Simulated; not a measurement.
## SnTe: energy against volume

SnTe (rock salt, Fm-3m, 31.094 Å³/atom at rest, cube axes along x, y and z) under an equal strain ε along all three axes. PBEsol in a plane-wave DFT program (PAW, default set), 420 eV, 13×13×13 Γ-centred mesh, Fermi-Dirac smearing 0.05 eV; ions are relaxed within the symmetry of each cell.

Here V stands for volume and E for E less E0.

```csv
volume (Å³/atom),E less E0 (meV/atom),pressure (GPa)
28.379,?,?
29.266,17.57,3.26
29.716,9.69,2.35
30.171,4.22,1.51
30.630,1.03,0.72
31.094,0.00,-0.01
31.563,1.03,-0.69
32.036,4.01,-1.32
32.515,8.84,-1.91
32.997,15.43,-2.46
```

The 9 complete rows are fitted with the third-order Birch-Murnaghan form, a cubic in V^(-2/3), E against V. With u = V^(-2/3) - 0.1012, the rows have u = 0.0040990, 0.0030333, 0.0019827, 0.0009493, -0.0000695, -0.0010738, -0.0020618, -0.0030378, -0.0039961. Least squares gives E = 0.004 + 122.4·u + 1005838·u² + 2353737·u³. Residuals (row less fit): 0.002, -0.006, 0.001, 0.001, 0.000, 0.001, 0.003, -0.008, 0.003; standard error 0.005 (degrees of freedom: 5). Its minimum lies at u = -0.0000609, so V0 = (0.1011391)^(-3/2) = 31.09. There d²E/du² = 2011000 and d³E/du³ = 1.412e7, so B0 = (4/9) × 31.09^(-7/3) × 2011000 × 0.160218 = 47.1 GPa (the last factor turns the table's units into GPa).

Problem. What does the fit predict for E at V = 28.379?

Solution. u = 0.0062819, so E = 0.004 + 122.4 × 0.0062819 + 1005838 × 0.0062819² + 2353737 × 0.0062819³ = 41.049 meV/atom. The calculation gives 41.06 meV/atom, 0.011 meV/atom above the prediction (0.0 % of the range of E in the table). The row lies outside the fitted rows, so this is an extrapolation. The fitted rows scatter only by rounding.

This level, without spin-orbit coupling, leaves no gap over 0.05 eV at strains of 1.50 % and 2.00 %, where the mesh may be coarse. Other structures, which can take over under pressure, weren't tried. SnTe stands in this structure, which distorts at low temperature. Rows are the converged runs of the series near zero and its far end; series whose fitted rows scatter by over a few per cent of the range, as at a crossing or softening among them, aren't shown in this form.
